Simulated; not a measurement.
Antifluorite K₂O, treated with PBE0-D3(BJ) (PAW).

Run with plane-wave cutoff 460 eV, 8×8×8 k mesh, Fermi–Dirac smearing 0.01 eV, scalar-relativistic PAW data made under PBE.

Energies at three volumes about the minimum:

```
V (Å³/atom)  E − E_lowest (meV/atom)
-----------  -----------------------
20.027                          1.40
20.410                          0.00
21.054                          1.28
```

Fit a parabola by hand: where is the minimum, what lattice constant follows, and what is the bulk modulus?

Slopes: (0.00 − 1.40)/(20.410 − 20.027) = -3.655 and (1.28 − 0.00)/(21.054 − 20.410) = 1.988 meV/Å³. Curvature E″ = 2 × (1.988 − (-3.655))/(21.054 − 20.027) = 10.989 meV/Å⁶. From the middle of the first interval, the slope vanishes at V0 = 20.2185 − (-3.655)/10.989 = 20.551 Å³/atom. B = V0 E″ = 20.551 × 10.989 meV/Å³ × 0.1602 GPa per meV/Å³ = 36.2 GPa. With 12 atoms in the cube, a = (12 × 20.551)^(1/3) = 6.271 Å. The full Birch–Murnaghan fit to all volumes gives V0 = 20.540 Å³/atom and B0 = 35.7 GPa.

Measured, for comparison: lattice constant a 6.440 Å (temperature not stated, no zero-point or thermal correction; as tabulated in Syrotyuk et al. (2015), arXiv:1510.06546).
